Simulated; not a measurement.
Base system: TiSi2 (space group Fddd, No. 70; a = 4.806 Å, b = 8.265 Å, c = 8.565 Å).

The values are results of PBE (PAW; 420 eV plane waves; scalar-relativistic without spin-orbit coupling), earlier PAW set, not measurements.

Before the change:

```
Item                Value
---------------  --------
Band gap             zero
Volume per atom  14.18 Å³
```

One thing is altered: C takes the place of Si on all its sites; the structure is relaxed again.

Tabulated Pauling electronegativity and covalent radius: Si 1.90, 1.11 Å; C 2.55, 0.76 Å.

### Question
Predict the new band gap and volume per atom.

### Answer
The band gap stays zero; the volume per atom shrinks by 5.353 Å³, from 14.18 Å³ to 8.82 Å³.

Whether these cells are dynamically stable was not tested. As relaxed here, TiC2 is a hypothetical phase, not in the database extracts checked. The final runs are not spin-polarised. TiC2 changed shape or symmetry markedly on relaxing and may have left the parent's structure type.
